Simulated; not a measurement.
# ZnF2, response to strain

The parent structure is ZnF2 in the rutile structure (space group P4_2/mnm, No. 136).

```
CELL_PARAMETERS angstrom
      4.71731     0.00000     0.00000
      0.00000     4.71731     0.00000
      0.00000     0.00000     3.12851
ATOMIC_POSITIONS crystal
  Zn 0.00000 0.00000 0.00000
  Zn 0.50000 0.50000 0.50000
  F  0.30383 0.30383 0.00000
  F  0.80383 0.19617 0.50000
  F  0.19617 0.80383 0.50000
  F  0.69617 0.69617 0.00000
```

Strains are applied to the cell and any free atomic positions relax.

The values are results of Kohn–Sham DFT with the PBEsol functional, run with PAW and 420 eV plane waves, without spin-orbit coupling, not measurements.

Notes on the quantities. pressure: mean of the normal stresses, compression positive.

| isotropic strain (%) | pressure (GPa) |
|---|---|
| 0 | 0.0 |
| 0.6 | ? |
| 1.2 | -3.7 |
| 1.8 | -5.3 |
| 2.4 | -6.7 |
| 3 | -8.0 |

Question: Fit P = P₀ − Bδ + Cδ² with δ = (1 + ε)³ − 1 to the rows shown and predict the withheld row.

Answer: Least squares on the printed values gives P₀ = 0.0 GPa, B = 111 GPa (at held cell shape), C = 267 GPa (largest residual 0.0 GPa); this predicts -1.9 GPa, and the run gives -1.9 GPa, in agreement.

Stability against distortions was not tested.
